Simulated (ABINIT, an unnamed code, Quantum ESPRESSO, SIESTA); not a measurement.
Code comparison for RbMg6Zr (Amm2, 8 atoms in the cell)

Self-consistent single point.

```yaml
crystal:
  lattice:
    - [5.25008, 0.00000, 0.00000]
    - [0.00000, 3.42191, 5.82810]
    - [0.00000, -3.42191, 5.82810]
  atoms:
    - { symbol: Rb, position: [0.50000, 0.58578, 0.58578] }
    - { symbol: Mg, position: [0.00000, 0.93877, 0.40149] }
    - { symbol: Mg, position: [0.00000, 0.40149, 0.93877] }
    - { symbol: Mg, position: [0.00000, 0.40094, 0.40094] }
    - { symbol: Mg, position: [0.50000, 0.60530, 0.07648] }
    - { symbol: Mg, position: [0.50000, 0.07648, 0.60530] }
    - { symbol: Mg, position: [0.50000, 0.07528, 0.07528] }
    - { symbol: Zr, position: [0.00000, 0.91594, 0.91594] }
```

Shared settings, as the unnamed code writes them: kpoints.mp_grid.grid = 3 2 2; scf.occupations.method = fermi_dirac; scf.occupations.width = 0.0073 Ry. Potentials and cutoffs stand in the table.

```json
[
 {"code": "unnamed code", "model": "PBEsol, PAW files made with PBE", "pressure (GPa)": "-1.28", "largest force (eV/Å)": "0.120", "cutoff": "30.9 Ry"},
 {"code": "SIESTA", "model": "GGA PBEsol, numerical atomic orbitals TZP, PseudoDojo PBEsol standard norm-conserving potentials (rewritten from UPF to PSML)", "pressure (GPa)": "-0.61", "largest force (eV/Å)": "–", "cutoff": "grid 400 Ry"},
 {"code": "ABINIT", "model": "PBEsol, PAW (JTH v2.0 PBE PAW, files made for PBE)", "pressure (GPa)": "-1.32", "largest force (eV/Å)": "0.116", "cutoff": "20 Ha"},
 {"code": "Quantum ESPRESSO", "model": "PBEsol, PseudoDojo standard norm-conserving (PBESOL) pseudopotentials", "pressure (GPa)": "-1.26", "largest force (eV/Å)": "0.118", "cutoff": "85 Ry"}
]
```

Size of the force on each atom (eV/Å): Sizes of forces hide their directions. The 3 2 2 mesh is too coarse for converged forces: on 4 3 3, the unnamed code's force on Mg4 falls from 0.120 to 0.086 eV/Å. The rows compare programs at equal mesh only.

```csv
code,Rb1,Mg2,Mg3,Mg4,Mg5,Mg6,Mg7,Zr8
unnamed code,0.019,0.042,0.042,0.120,0.053,0.053,0.034,0.003
ABINIT,0.023,0.028,0.028,0.116,0.047,0.047,0.031,0.007
Quantum ESPRESSO,0.017,0.043,0.043,0.118,0.057,0.057,0.036,0.002
```

A dash marks a value that a program does not give, or that is left out as unsure.

The spread over the programs that give each value: pressure within 0.71 GPa; largest force within 0.004 eV/Å.

SIESTA uses small atom-centred bases, whose incompleteness enters pressures, forces and empty levels differently from a plane-wave cutoff. The unnamed code's pressure is given at a fixed set of plane waves, as the other plane-wave codes print theirs.

On the base mesh (4 3 3) the same programs gave: the unnamed code pressure -1.15 GPa; Quantum ESPRESSO pressure -1.13 GPa; ABINIT pressure -1.19 GPa; SIESTA pressure -0.37 GPa.

The starting cell comes from a database of computed structures (which also holds hypothetical and non-ambient phases and stackings), without a prior relaxation at this level.

Left out of this page: CP2K (unsound by tests on forces, stress, charge or solver warnings).

Keys are those of the unnamed code.
